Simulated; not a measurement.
Input:

```yaml
crystal:
  lattice:
    - [4.04530, 0.00000, 0.00000]
    - [0.00000, 4.04530, 0.00000]
    - [0.00000, 0.00000, 4.04530]
  atoms:
    - { symbol: Sc, position: [0.00000, 0.00000, 0.00000] }
    - { symbol: Rh, position: [0.00000, 0.50000, 0.50000] }
    - { symbol: Rh, position: [0.50000, 0.00000, 0.50000] }
    - { symbol: Rh, position: [0.50000, 0.50000, 0.00000] }
    - { symbol: C, position: [0.50000, 0.50000, 0.50000] }
```

Level of theory: PBEsol, DFPT electron-phonon coupling, linearised Boltzmann equation (plane waves, PAW, scalar-relativistic). Cell: relaxed with this functional, without spin-orbit coupling.

Estimate the phonon-limited resistivity at 150 K, by direction if it differs.

35 μΩ·cm.

And the electrons' mean free path at that temperature?

84 nm, weighted by the current that each state carries. Wires not much wider than this gain resistivity from their walls.

A metal at this level (no band gap). Only scattering by harmonic phonons is included (no impurities, grain boundaries, electron-electron scattering or thermal expansion). Spin-orbit coupling is left out. Few carriers conduct, so the values hang on small band overlaps. Halving the electron mesh (20x20x20) moves the resistivity by up to 14 % at 150 K, the mean free path by up to 9 %. Smearing 0.20 eV; phonons on a 4x4x4 q mesh, which this run doesn't test.

Computed structure, not matched to a measured one here, so possibly hypothetical: ScRh3C (Pm-3m).
